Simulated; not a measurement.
Functionals compared on F on the 1x1 (0001) surface of Ti3Al (cut with top plane Al + 3 Ti), one in a 1x1 cell, started at the site 'hollow Al-Ti-Ti over Ti at depth 2.3 Å', in the program (plane waves, PAW). The structure was relaxed with PBE; the other rows are single points on it, each with its references at the same level. Cutoff 420 eV (500 eV for r2SCAN).

Host crystal: Ti3Al, a metal or without a clear band gap (PBE).

Slab: 17 atoms, 7.1 Å thick at the start under the adsorbate (thin: gaps and levels are the slab's own); k 6x6x1, smearing 0.1 eV, dipole-corrected; 8 atoms held, the rest relaxed; symmetry of the start imposed; no spin, no spin-orbit, no U, no dispersion correction. At the end it is bonded to 3 Ti. In PBE it is, or lies within 0.03 eV of, the lowest of the starts that converged. These notes are the PBE run's. Adsorption energies are against ½ F2(g). A negative adsorption energy means that the adsorbate is more stable on the surface than in its reference.

| functional | adsorption energy (eV) | work function of the top face (eV) | change of the work function (eV) | rough cost of the single point |
|---|---|---|---|---|
| PBE | -5.46 | 4.10 | -0.21 | – |
| RPBE | -5.24 | 3.97 | -0.21 | roughly 90 core-seconds |
| r2SCAN | -6.01 | 4.15 | -0.21 | very roughly 2.8 core-minutes |

The program is a quantum-chemistry and plane-wave code.
